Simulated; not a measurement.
Band offset of GaN/ZnO (10-10) on GaN by the potential line-up, from a (10-10) superlattice of 3 layers of GaN and 7 of ZnO (both in the wurtzite type), in-plane lattice that of GaN; the cell holds Ga6N6Zn14O14. Offsets are the edge of ZnO less that of GaN.

Levels used, each named beside its values: PBE (plane waves to 420 eV, PAW); r2SCAN (plane waves to 500 eV, PAW); HSE06 (plane waves to 420 eV, PAW); HSE06 with spin-orbit coupling (plane waves to 420 eV, PAW). Geometries and values that name no level are of the first. Values not marked SOC have no spin–orbit coupling; PBE gaps are too small against experiment. Its k-point mesh 7×5×1, Fermi–Dirac width 0.01 eV. HSE06 ran on meshes of its own (5×3×1, 6×4×4, 5×3×3); its edges and gaps are taken over the mesh and over extra points off it, mostly where PBE has its edges.

```
quantity (eV)                                          GaN    ZnO
---------------------------------------------------  -----  -----
valence edge over the bulk's mean potential (HSE06)  3.312  1.981
conduction edge over the same (HSE06)                6.249  4.402
```

In the superlattice the mean electrostatic potential energy in ZnO lies +0.501 eV against that in GaN (PBE).

Problem. Work out the offsets and the type of alignment.

Solution. Valence: 1.981 − (3.312) + (+0.501) = -0.83 eV. Conduction: 4.402 − (6.249) + (+0.501) = -1.35 eV. The junction is type II (staggered).
